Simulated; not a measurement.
# HfO2: pressure series

The parent structure is HfO2 (space group P4_2/nmc, No. 137; a = 3.604 Å, c = 5.264 Å).

Cell and atoms are relaxed at each pressure.

The values are results of DFT with PBE, PAW potentials and a 420 eV plane-wave cutoff, no spin-orbit coupling, not measurements.

```json
[
 {"variant": "base", "electron mass": "1.0 mₑ along c, 0.88 mₑ across (at Γ)", "smallest direct gap": "4.73 eV", "lattice parameter a": "3.604 Å"},
 {"variant": "pressure −2 GPa", "electron mass": "1.0 mₑ along c, 0.90 mₑ across (at Γ)", "smallest direct gap": "4.73 eV", "lattice parameter a": "3.615 Å"},
 {"variant": "pressure −1 GPa", "electron mass": "1.0 mₑ along c, 0.90 mₑ across (at Γ)", "smallest direct gap": "4.73 eV", "lattice parameter a": "3.610 Å"},
 {"variant": "pressure 0.3 GPa", "electron mass": "1.0 mₑ along c, 0.88 mₑ across (at Γ)", "smallest direct gap": "4.73 eV", "lattice parameter a": "3.603 Å"},
 {"variant": "pressure 0.7 GPa", "electron mass": "1.0 mₑ along c, 0.88 mₑ across (at Γ)", "smallest direct gap": "4.73 eV", "lattice parameter a": "3.601 Å"},
 {"variant": "pressure 1.5 GPa", "electron mass": "(withheld) mₑ across (at Γ)", "smallest direct gap": "4.74 eV", "lattice parameter a": "(withheld)"},
 {"variant": "pressure 3 GPa", "electron mass": "1.0 mₑ along c, 0.85 mₑ across (at Γ)", "smallest direct gap": "4.74 eV", "lattice parameter a": "3.590 Å"},
 {"variant": "pressure 5 GPa", "electron mass": "1.0 mₑ along c, 0.84 mₑ across (at Γ)", "smallest direct gap": "4.74 eV", "lattice parameter a": "3.581 Å"},
 {"variant": "pressure 7.5 GPa", "electron mass": "1.1 mₑ along c, 0.82 mₑ across (at Γ)", "smallest direct gap": "4.74 eV", "lattice parameter a": "3.569 Å"},
 {"variant": "pressure 10 GPa", "electron mass": "1.0 mₑ along c, 0.80 mₑ across (at Γ)", "smallest direct gap": "4.75 eV", "lattice parameter a": "3.559 Å"}
]
```

Problem. Complete the table.

Solution. 
- pressure 1.5 GPa, electron mass: 0.87 mₑ across (at Γ)
- pressure 1.5 GPa, lattice parameter a: 3.597 Å

Spin-orbit coupling, missing from the scalar runs, can matter with Hf. Load acts through the strain it causes; cell and atoms are relaxed under it. Effective masses come from finite differences of ±0.01 Å⁻¹; the uneven changes of the mass along c from one pressure to the next are numerical scatter, not a trend. No phonon test of stability was made. No other phases were tried under pressure. This is not the structure that HfO2 has at room temperature and ambient pressure.
